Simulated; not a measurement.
## A computed series for Ge2Sb2Te5: response to strain

Take Ge2Sb2Te5 in the Petrov stacking (space group P-3m1, No. 164; a = 4.214 Å, c = 17.690 Å) as the base. Here the Ge layers lie towards the van der Waals gap and the Sb layers in the middle of the block; the Kooi stacking, with Ge and Sb swapped, has the same space group and is the more stable one. Axes: x lies along a and z along c of the hexagonal cell.

Strains are applied to the cell and any free atomic positions relax; under biaxial strain the out-of-plane vector relaxes too.

Level of theory: r2SCAN+rVV10 (PAW, no spin-orbit coupling), earlier PAW set.

Notes on the quantities. pressure: mean of the normal stresses, compression positive.

```tsv
variant	pressure	shortest interatomic distance
base	0.0 GPa	2.808 Å
biaxial strain −1.66 %, plane normal [001], relaxed out of plane	0.9 GPa	2.787 Å
biaxial strain −1.15 %, plane normal [001], relaxed out of plane	?	?
biaxial strain −0.76 %, plane normal [001], relaxed out of plane	0.4 GPa	?
uniaxial strain ε_zz = −2.81 %	?	2.803 Å
```

### Question
Complete the table.

### Answer

- biaxial strain −1.15 %, plane normal [001], relaxed out of plane, pressure: 0.6 GPa
- biaxial strain −1.15 %, plane normal [001], relaxed out of plane, shortest interatomic distance: 2.793 Å
- biaxial strain −0.76 %, plane normal [001], relaxed out of plane, shortest interatomic distance: 2.798 Å
- uniaxial strain ε_zz = −2.81 %, pressure: 0.8 GPa

Stability against distortions was not tested. All final runs are without spin polarisation.
